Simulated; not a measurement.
The parent structure is PbF2 in the fluorite structure (space group Fm-3m, No. 225; a = 6.0007 Å). Axes: x, y, z lie along the cube axes.

The values are results of Kohn–Sham DFT with the PBE functional, run with PAW and 420 eV plane waves, no SOC, not measurements.

For the base:

- Electron mass: 2.5 mₑ along k, 0.51 mₑ across (at X)
- Band gap: 4.42 eV
- Smallest direct gap: 4.56 eV

Perturbation: tensile biaxial strain of 1.67 % in the plane normal to [111], as in epitaxy on a mismatched substrate; the out-of-plane cell vector and the atoms relax.

Q: Predict the new electron mass.

A: The electron mass changes from 2.5 mₑ along k, 0.51 mₑ across (at X) to 2.3 mₑ along k, 0.51 mₑ across (at X).

Q: What happens to the band gap?

A: The band gap stays essentially unchanged (4.42 eV against 4.41 eV).

Q: What happens to the smallest direct gap?

A: The smallest direct gap is still 4.56 eV.

Spin-orbit coupling, missing from the scalar runs, can matter with Pb. Masses are band curvatures over ±0.01 Å⁻¹ around the edge. Along k means along the line from Γ to the band edge. No phonon test of stability was made.
